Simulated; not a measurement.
A self-consistent single point of InHO2 (Pmn2_1, 8 atoms in the cell) with the unnamed code

Method: LDA (PW92), PAW files made with PBE (plane waves; the unnamed code).

Input:

Unnamed-code input:
```yaml
crystal:
  lattice:
    - [3.298500, 0.000000, 0.000000]
    - [0.000000, 4.590520, 0.000000]
    - [0.000000, 0.000000, 5.302130]
  atoms:
    - { symbol: In, position: [0.000000, 0.727940, 0.000350] }
    - { symbol: In, position: [0.500000, 0.272060, 0.500350] }
    - { symbol: H, position: [0.000000, 0.801100, 0.479110] }
    - { symbol: H, position: [0.500000, 0.198900, 0.979110] }
    - { symbol: O, position: [0.000000, 0.522820, 0.638510] }
    - { symbol: O, position: [0.500000, 0.477180, 0.138510] }
    - { symbol: O, position: [0.000000, 0.981580, 0.364030] }
    - { symbol: O, position: [0.500000, 0.018420, 0.864030] }
basis:
  ecutwfc: 420.0
kpoints:
  mp_grid:
    grid: [7, 5, 4]
hamiltonian:
  xc: lda
  pseudopotentials:
    paw: { folder: ./paw }
    kind: paw
scf:
  occupations:
    method: fermi_dirac
    width: 0.01
output:
  forces: true
  eigenvalues: true
  stress: true
```

The program printed (abridged):

```
WARN dft: RAYON_NUM_THREADS=1 ignored (pool sized by the plan → 1); use --threads N
Pseudopotentials: kind: paw
Pseudopotential: In, paw, valence charge 13
Pseudopotential: H, paw, valence charge 1
Pseudopotential: O, paw, valence charge 6
Crystal: 8 atoms, lattice volume = 80.284 Å³
Basis set: ecut = 420 eV, 1565 PW (Γ)
Bands: 34, of which v1, the nominal top of the filled ones, is band 26 counted from 1 (25 counted from 0)
Symmetry: 4 space group operations
Space group: Pmn21 (ITA 31), of the structure as read, at distance tolerance 4.3e-5 Å
k-points: 36 of 140 (time reversal used)
PAW frozen core: In, regenerated for the run's functional, and the local potential with it
PAW frozen core: O, regenerated for the run's functional, and the local potential with it
Initial density: superposition of atomic densities (chi_scale 0.1, normalization cell, long waves kept (reshape's long-wave potential 0.01 eV rms))
Initial wavefunctions: pseudopotential atomic-orbital guess
Eigensolver: davidson
Functional: x = slater, c = lda
SCF iter   1: F=—  HF=-13169.557574 eV  |F-HF|=—  |Δ(HF+E_count)|=         —  Δρ=7.08e-2  dr2=3.15e0  ethr=3.10e-3  ⟨swp⟩=6.1  Hψ=5246  notcnv=0
all-band conjugate gradients solve this SCF's bands
preconditioner: auto → Resta (q_TF=auto, 2.538 Å⁻¹)
SCF iter   2: F=—  HF=-13168.704341 eV  |F-HF|=—  |Δ(HF+E_count)|=   8.53e-1  Δρ=3.40e-2  dr2=8.31e-1  ethr=3.10e-3  ⟨swp⟩=2.0  Hψ=2457  notcnv=0  defer=131
SCF iter   3: F=—  HF=-13168.392534 eV  |F-HF|=—  |Δ(HF+E_count)|=   3.12e-1  Δρ=5.07e-3  dr2=2.75e-2  ethr=1.60e-3  ⟨swp⟩=2.0  Hψ=1939  notcnv=0  defer=131
SCF iter   4: F=—  HF=-13168.387495 eV  |F-HF|=—  |Δ(HF+E_count)|=   5.04e-3  Δρ=1.51e-3  dr2=1.94e-3  ethr=5.28e-5  ⟨swp⟩=2.0  Hψ=2050  notcnv=0  defer=131
SCF iter   5: F=—  HF=-13168.387605 eV  |F-HF|=—  |Δ(HF+E_count)|=   1.10e-4  Δρ=2.62e-4  dr2=5.87e-5  ethr=3.73e-6  ⟨swp⟩=3.0  Hψ=2186  notcnv=0  defer=131
SCF iter   6: F=—  HF=-13168.387601 eV  |F-HF|=—  |Δ(HF+E_count)|=   3.58e-6  Δρ=8.20e-5  dr2=4.30e-6  ethr=1.13e-7  ⟨swp⟩=2.2  Hψ=1783  notcnv=0  defer=131
SCF iter   7: F=—  HF=-13168.387602 eV  |F-HF|=—  |Δ(HF+E_count)|=   2.73e-7  Δρ=2.20e-5  dr2=3.11e-7  ethr=8.26e-9  ⟨swp⟩=2.0  Hψ=1996  notcnv=0  defer=131
SCF iter   8: F=-13168.387602 eV  HF=-13168.387602 eV  |F-HF|=4.20e-9  |Δ(HF+E_count)|=   3.00e-8  Δρ=4.49e-6  dr2=1.28e-8  ethr=1.92e-10  ⟨swp⟩=10.9  Hψ=6205  notcnv=0
SCF 1 converged in 8 iterations: F = -13168.387602 eV  dr2 = 1.28e-8
SCF converged after 8 iterations
Free energy (F): -13168.387602 eV
Harris-Foulkes:  -13168.387602 eV  (|F-HF|=4.20e-9)
Internal energy: -13168.387602 eV  (E = F + TS)
E sigma→0 (E₀):  -13168.387602 eV
Fermi energy:    7.870350 eV
--- Per-component energies (eV) ---
  E_band       = -69.637132
  E_kinetic    = 1139.970028
  E_local      = -3309.090313  (includes V_loc(G=0)·N_el)
  E_nonlocal   = 884.623208
  E_hartree    = 1262.304724
  E_xc         = -578.518501
  E_vxc        = -560.923724  (∫ρ·V_xc dr)
  E_paw        = -8756.138801  (= ΣΔE_a)
  E_vpaw       = -748.829433  (= ΣTr[D̂ρ^β])
  E_aug_tail   = 0.001432  (compensation charges beyond the density's cutoff)
  E_ewald      = -3812.496132
  E_core_change = 0.956755  (= ΣΔE_core)
  E_smearing   = -0.000000  (= −TS)
  E_closure    = -0.000000  (closes the sum)
  Σ components = -13168.387602   (vs F -13168.387602, Δ=0.00e0)
--- Forces (eV/Å), atoms counted from 1 ---
  atom   1  In     0.00000000     0.00773950    -0.00383759
  atom   2  In     0.00000000    -0.00773950    -0.00383759
  atom   3  H      0.00000000    -0.43462877     0.34620794
  atom   4  H     -0.00000000     0.43462877     0.34620794
  atom   5  O      0.00000000    -0.02061148    -0.05654792
  atom   6  O      0.00000000     0.02061148    -0.05654792
  atom   7  O      0.00000000     0.49917214    -0.28581980
  atom   8  O      0.00000000    -0.49917214    -0.28581980
  max |Σ_I F_I| component: 5.27e-6 eV/Å
--- Stress (GPa, compression-positive) ---
       -5.486390       0.000000       0.000000
        0.000000      -3.987059       0.000000
        0.000000       0.000000      -4.374190
  P = ⅓ Tr σ = -4.6159 GPa (-46.159 kbar)
  The stress holds the Pulay correction. Without it, at fixed plane waves, as pw.x and ABINIT print it: P = -5.2100 GPa
--- Band table (eV; the first three rows and the last of 36) ---
  k-point 0: bands = ["-11.3392", "-10.7083", "-8.9712", "-8.9396", "-5.3678", "-5.1299", "-5.0709", "-5.0627", "-5.0612", "-4.8605", "-4.7764", "-4.7721", "-4.7258", "-4.0350", "0.8370", "1.8937", "2.3781", "3.3939", "4.4698", "4.7072", "5.7742", [...]
  k-point 1: bands = ["-11.2235", "-10.7627", "-9.0513", "-9.0106", "-5.2360", "-5.1117", "-5.0624", "-5.0550", "-5.0031", "-4.8458", "-4.7752", "-4.7749", "-4.7418", "-4.1889", "0.9066", "1.6024", "2.6061", "3.9068", "4.4350", "4.6487", "5.5697", [...]
  k-point 2: bands = ["-10.9629", "-10.9629", "-9.1043", "-9.1043", "-5.1016", "-5.1016", "-5.0510", "-5.0510", "-4.8997", "-4.8997", "-4.7682", "-4.7682", "-4.5451", "-4.5451", "1.1529", "1.1529", "3.4218", "3.4218", "5.0418", "5.0418", "5.0964", [...]
  k-point 35: bands = ["-10.7171", "-10.7171", "-9.1819", "-9.1819", "-4.9857", "-4.9857", "-4.8882", "-4.8882", "-4.8344", "-4.8344", "-4.7123", "-4.7123", "-4.2924", "-4.2924", "1.5285", "1.5285", "2.0479", "2.0479", "4.1329", "4.1329", "5.2349", [...]
```

The run converged in 8 iterations.

The starting cell comes from a database of computed structures (which also holds hypothetical and non-ambient phases and stackings), without a prior relaxation at this level. With a pressure of about -5 GPa the cell is away from its equilibrium volume at this level. The unnamed code's pressure includes its estimate of the finite-basis (Pulay) stress. Without the estimate this run gives -5.21 GPa.
